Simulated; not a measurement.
Start of a relaxation of fcc Au (0 0 1) on zinc-blende ZnSe (0 0 1) (film strained to the substrate, started from cuts of the bulks and a machine-learned relaxation; slabs Se6Zn5 and Au12, which can lie off the formulas), prepared with a machine-learned potential:

```xyz
23
Lattice="4.0549 0.0000 -0.0263 0.0000 4.0549 -0.0295 0.8224 -0.8904 29.6278" Properties=species:S:1:pos:R:3 pbc="T T T"
Se     3.9701     1.9372     4.0052
Se     1.7074    -0.1249     1.1593
Se     4.0161     1.9744     9.7467
Se     1.9652    -0.0717     6.9019
Se     4.1109     2.3658    15.4905
Se     2.0228     0.0006    12.6550
Zn     3.9834    -0.0819     5.4583
Zn     1.9430     1.9163     2.5838
Zn     4.0394    -0.0393    11.1961
Zn     1.9781     1.9652     8.3188
Zn     2.0706     2.0339    14.0722
Au     3.5202    -0.5727    19.8677
Au     1.5035     1.4473    19.8734
Au     1.4265    -0.6877    17.7281
Au     3.4378     1.2971    17.7191
Au     3.5758    -0.5020    24.2423
Au     1.5498     1.5278    24.2396
Au     1.5360    -0.5185    22.0833
Au     3.5655     1.5100    22.0534
Au     3.7285    -0.4339    28.6024
Au     1.6504     1.5731    28.5666
Au     1.5771    -0.4711    26.4613
Au     3.6114     1.5502    26.4149
```

All values below come from PBE (plane waves to 420 eV, PAW). No spin–orbit coupling; the runs are not spin-polarised. Its k-point mesh 8×8×1, Fermi–Dirac width 0.05 eV.

Held fixed: cell quantities a, b, gamma; free forces relaxed under 0.04 eV/Å.

**Question.** What does it relax into, and how much energy is released?

**Answer.** The energy falls by 0.075 eV, and the end has space group P1.

```xyz
23
Lattice="4.0546 -0.0004 -0.0544 -0.0005 4.0543 -0.0769 0.6164 -1.2374 29.4619" Properties=species:S:1:pos:R:3 pbc="T T T"
Se     3.9737     1.7976     3.9180
Se     1.6703    -0.2691     1.1360
Se     4.0225     1.8998     9.6510
Se     1.9557    -0.1783     6.8517
Se     4.0995     2.2380    15.3590
Se     2.0369    -0.1074    12.5846
Zn     3.9620    -0.2032     5.3916
Zn     1.9525     1.8186     2.4980
Zn     4.0451    -0.0984    11.1232
Zn     1.9760     1.8753     8.2459
Zn     2.0186     1.9173    13.9951
Au     3.3029    -0.8530    19.7397
Au     1.3017     1.1689    19.7385
Au     1.2941    -0.8932    17.6433
Au     3.2865     1.0549    17.5198
Au     3.3589    -0.7710    24.0780
Au     1.3496     1.2659    24.0694
Au     1.3029    -0.8104    21.9425
Au     3.3503     1.2213    21.8802
Au     3.4912    -0.6876    28.4440
Au     1.3944     1.2917    28.3677
Au     1.3594    -0.7197    26.2876
Au     3.4055     1.2940    26.2059
```
